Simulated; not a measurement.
The parent structure is Na2S in the anti-fluorite structure (space group Fm-3m, No. 225; a = 6.5679 Å). Axes: x, y, z lie along the cube axes.

Method: Kohn–Sham DFT with the PBE functional, run with PAW and 420 eV plane waves, no SOC.

Strains are applied to the cell and any free atomic positions relax; under biaxial strain the out-of-plane vector relaxes too.

One change was made to it. Results:

The shortest interatomic distance drops by 3.9 pm, from 284.4 pm to 280.5 pm; the valley order (the lowest conduction-band minima on the path, energy above the VBM, named in the base's zone) changes from Γ 2.45 eV; X along ⟨100⟩ 3.84 eV to Γ 2.55 eV; X along [100] 3.82 eV; X along [001] 3.85 eV; the electron mass stays 0.29 mₑ (at Γ).

Q: Which of these changes matches the shifts?
A) biaxial strain +2.00 %, plane normal [001], relaxed out of plane
B) biaxial strain −3.00 %, plane normal [001], relaxed out of plane
C) biaxial strain +2.50 %, plane normal [001], relaxed out of plane
D) biaxial strain −1.00 %, plane normal [001], relaxed out of plane
E) biaxial strain −2.00 %, plane normal [001], relaxed out of plane

A: B, biaxial strain −3.00 %, plane normal [001], relaxed out of plane. For comparison, the valley order in the other runs: biaxial strain +2.50 %, plane normal [001], relaxed out of plane gives Γ 2.29 eV; X along [001] 3.77 eV; X along [100] 3.78 eV; biaxial strain −2.00 %, plane normal [001], relaxed out of plane gives Γ 2.52 eV; X along [100] 3.83 eV; X along [001] 3.84 eV; biaxial strain +2.00 %, plane normal [001], relaxed out of plane gives Γ 2.32 eV; X along [001] 3.78 eV; X along [100] 3.79 eV; biaxial strain −1.00 %, plane normal [001], relaxed out of plane gives Γ 2.48 eV; X along [100] 3.83 eV; X along [001] 3.84 eV.

The levels and masses belong to the bands next to the band gap. Effective masses come from finite differences of ±0.01 Å⁻¹. Whether these cells are dynamically stable was not tested.
